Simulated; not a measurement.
Structures of equal composition on the (100) surface of rock-salt TiN: Ru on all Ti sites of the second plane; Ru on all Ti sites of the top plane. The slabs share one bottom face, and each structure is named by its start. These are constructed structures in small cells; real faces may alloy, dewet or reconstruct in larger ones, and not all known structures of the face are among them. Slabs of about 13 Å with all that they carry, Fermi-Dirac smearing of 0.1 eV. Bottom of the slabs: a bare face, its two planes held. Relaxed from the named starts with such symmetry as they have, on meshes of like density; energies extrapolated to zero smearing; no spin-orbit coupling, no U. Spin-polarised runs, if any, are marked in brackets, and their order is one that fits the cell; the others ran without spin.

Host crystal: rock-salt TiN, a metal or without a clear band gap (PBE).

These are PBE (plane waves to 420 eV, PAW) values and carry that method's errors.

Problem. Put the candidates in order of energy per 1x1 cell, lowest first, for PBE.

Solution. Ru on all Ti sites of the second plane (0.000 eV), Ru on all Ti sites of the top plane (0.522 eV)
